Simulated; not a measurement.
Defect: Os-vacancy pair (Os on one host Ru site, one Ru site vacant) in hcp Ru, neutral cell. The step: direct exchange of Os with the vacancy (Os-vacancy distance between ideal sites 2.66 Å throughout); the atom moves 2.62 Å along (-0.64, -0.32, 0.50) of the unit cell; the moving atom starts with neighbours Ru at 2.65, 6 Ru at 2.67, 2 Ru at 2.71, 2 Ru at 2.75 Å and ends with Ru at 2.65, 6 Ru at 2.67, 2 Ru at 2.71, 2 Ru at 2.75 Å. A PBE band (plane-wave PAW, a 2×2×2 k-point mesh shifted by half a step along c, 36 host sites, 22 SCF runs with any check of the saddle's order, static, no finite-size correction) gives a forward barrier of 2.74 eV. The saddle point's order was not checked, and it lies on a symmetry element of the cell, where a band can be held. Forms of the defect that were not tried may lie lower.

Single points at the band's start and saddle point can refine it. Rough cost of one point, in units of the band's mean SCF on the same machine:

```tsv
Level	Cost of one point
PBE, a 4×4×4 k-point mesh shifted by half a step along c	about 7
r2SCAN at 500 eV, a 2×2×2 k-point mesh shifted by half a step along c	about 3
```

Which of these move the barrier by more than 0.1 eV, and how far does each move it?

PBE, a 4×4×4 k-point mesh shifted by half a step along c: -0.14 eV; r2SCAN at 500 eV, a 2×2×2 k-point mesh shifted by half a step along c: +0.04 eV. Each functional is compared with PBE at the same k-points.

The program is an electronic-structure code.
